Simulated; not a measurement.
Step 1 of the relaxation of Ir vacancy + Rh on the Ir site in fcc Ir, charge 0: positions (Å) and forces (eV/Å). Calculation: PBE, PAW (plane waves to 420 eV). 6×6×6 shifted k-points, no spin polarisation. The relaxation began from host sites. No random moves were made, so the site's symmetry is held.

```
31
Lattice="7.7420 0.0000 0.0000 0.0000 7.7420 0.0000 0.0000 0.0000 7.7420" Properties=species:S:1:pos:R:3:forces:R:3 pbc="T T T"
Rh     0.0000     1.9355     1.9355    0.0000   -0.1772   -0.1772
Ir     1.9355     0.0000     1.9355   -0.0268   -0.0568   -0.0992
Ir     1.9355     1.9355     0.0000   -0.0268   -0.0992   -0.0568
Ir     0.0000     0.0000     3.8710    0.0000   -0.0526    0.0409
Ir     0.0000     1.9355     5.8065    0.0000   -0.1286    0.1353
Ir     1.9355     0.0000     5.8065   -0.1517    0.0010    0.1332
Ir     1.9355     1.9355     3.8710    0.0027   -0.0076    0.0353
Ir     0.0000     3.8710     0.0000    0.0000    0.0409   -0.0526
Ir     0.0000     5.8065     1.9355    0.0000    0.1353   -0.1286
Ir     1.9355     3.8710     1.9355    0.0027    0.0353   -0.0076
Ir     1.9355     5.8065     0.0000   -0.1517    0.1332    0.0010
Ir     0.0000     3.8710     3.8710    0.0000    0.0521    0.0521
Ir     0.0000     5.8065     5.8065    0.0000    0.1273    0.1273
Ir     1.9355     3.8710     5.8065   -0.0229    0.0011    0.0043
Ir     1.9355     5.8065     3.8710   -0.0229    0.0043    0.0011
Ir     3.8710     0.0000     0.0000    0.0000    0.0054    0.0054
Ir     3.8710     1.9355     1.9355    0.0000   -0.0023   -0.0023
Ir     5.8065     0.0000     1.9355    0.0268   -0.0568   -0.0992
Ir     5.8065     1.9355     0.0000    0.0268   -0.0992   -0.0568
Ir     3.8710     0.0000     3.8710    0.0000    0.0112   -0.0205
Ir     3.8710     1.9355     5.8065    0.0000   -0.0138   -0.0030
Ir     5.8065     0.0000     5.8065    0.1517    0.0010    0.1332
Ir     5.8065     1.9355     3.8710   -0.0027   -0.0076    0.0353
Ir     3.8710     3.8710     0.0000    0.0000   -0.0205    0.0112
Ir     3.8710     5.8065     1.9355    0.0000   -0.0030   -0.0138
Ir     5.8065     3.8710     1.9355   -0.0027    0.0353   -0.0076
Ir     5.8065     5.8065     0.0000    0.1517    0.1332    0.0010
Ir     3.8710     3.8710     3.8710    0.0000   -0.0026   -0.0026
Ir     3.8710     5.8065     5.8065    0.0000    0.0064    0.0064
Ir     5.8065     3.8710     5.8065    0.0229    0.0011    0.0043
Ir     5.8065     5.8065     3.8710    0.0229    0.0043    0.0011
```

The cell's energy here lies 0.015 eV above the relaxed end, reached after 4 steps.
